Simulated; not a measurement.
**Band offsets of ZnSe against AlAs**

Offsets in eV, ZnSe less AlAs, by the potential line-up in superlattices of n layers of AlAs and m of ZnSe; unequal periods and cells without a usable line-up are left out; lattices are PBE's; HSE06 edges stand on the PBE line-up; where a layer carries a field, the mean of both interfaces. Materials are held in the type named, stable or not.

Levels used, each named beside its values: PBE (plane waves to 420 eV, PAW); HSE06 (plane waves to 420 eV, PAW). Geometries and values that name no level are of the first. No spin–orbit coupling; PBE gaps are too small against experiment. HSE06 ran on meshes of its own (5×4×5); its edges and gaps are taken over the mesh and over extra points off it, mostly where PBE has its edges.

```tsv
type and plane	in-plane lattice	n/m	interfaces	ΔEv PBE	ΔEc PBE	ΔEv HSE06	ΔEc HSE06
(1) zinc blende (110)	AlAs	6/6	plain	-0.46	-0.81	-0.66	-0.53
(2) zinc blende (110)	AlAs	7/7	plain	-0.43	-0.78	-0.62	-0.50
(3) zinc blende (110)	Ge	7/7	plain	-0.45	-0.83	-0.64	-0.55
```
